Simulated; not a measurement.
Base system: VO2 in the rutile structure (space group P4_2/mnm, No. 136; a = 4.540 Å, c = 2.830 Å; ferromagnetic). Axes: x, y, z lie along a, b, c of the conventional cell.

Computed with Kohn–Sham DFT with the r2SCAN functional, run with PAW and 500 eV plane waves, without spin-orbit coupling.

Base values:

- Volume per atom: 9.72 Å³
- Magnetic state: ferromagnetic
- Pressure: 0.0 GPa

Modification: biaxial strain −0.85 %, plane normal [001], relaxed out of plane (Cartesian); in-plane vectors clamped, the third vector and the atoms free.

Task: What does the calculation give for the volume per atom after the change?

Result: The volume per atom falls by 0.11 Å³ to 9.61 Å³.

Task: What does the calculation give for the magnetic state after the change?

Result: The magnetic state is still ferromagnetic.

Task: Predict the new pressure.

Result: The pressure (mean of the normal stresses, compression positive) goes from zero to 2.7 GPa.

Other magnetic orders, which the real material may have, were not ruled out. No phonon test of stability was made. No Hubbard U is applied, and correlation can decide whether such a compound is a metal.
